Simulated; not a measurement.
The starting structures come from a database of crystals and need not be the phases stable at ambient conditions.

By PBEsol, the system below comes out a metal.

Without scattering a metal conducts by its projected Fermi surface.

Here is the system:

```xyz
8
Lattice="5.5068 0.0000 0.0000 -2.7534 4.7690 0.0000 0.0000 0.0000 4.1445" Properties=species:S:1:pos:R:3 pbc="T T T"
Cu     0.0000     1.4857     3.1084
Cu     2.7534     3.2833     1.0361
Cu     4.2201     0.7429     1.0361
Cu    -1.4667     4.0261     3.1084
Cu     1.4667     4.0261     3.1084
Cu     1.2867     0.7429     1.0361
Sn     0.0000     3.1793     1.0361
Sn     2.7534     1.5897     3.1084
```

Space group of this cell: P6_3/mmc. The cell is strained (lengths along the current scaled by 0.97, ions clamped); by PBEsol its mean pressure is 2.6 GPa.

The current flows along the normal of the first two printed cell vectors, the (001) (indices of the unstrained crystal) plane of the conventional cell. No spin-orbit coupling; the value is a mean over 0.1 eV about the Fermi level.

Task: Predict the ballistic conductance per area from PBEsol.

Result: 0.73 × 10¹⁵ S/m² for both spins.
